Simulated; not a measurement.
## A computed series for Au: response to strain

Take Au in the fcc (Cu type) structure (space group Fm-3m, No. 225; a = 4.158 Å; relaxed with 0.1 eV smearing) as the base. Axes: x, y, z lie along the cube axes.

Strains are applied to the cell and any free atomic positions relax; under biaxial strain the out-of-plane vector relaxes too.

The values are results of PBE (PAW; 420 eV plane waves; scalar-relativistic without spin-orbit coupling), not measurements.

| biaxial strain, plane normal [001], relaxed out of plane (%) | out-of-plane strain (%) |
|---|---|
| -3 | 5.13 |
| -2.5 | 4.30 |
| -2 | 3.47 |
| -1.5 | 2.63 |
| -1 | 1.77 |
| -0.5 | ? |
| 0 | 0.00 |

Task: Fit ε⊥ = −νε + γε² (strains in %) to the rows shown and predict the withheld row.

Result: Least squares on the printed values gives ν = 1.79 (the biaxial Poisson response) and γ = -0.029 (largest residual 0.01 %); this predicts 0.89 %, and the run gives 0.90 %, in agreement.

Whether these cells are dynamically stable was not tested.
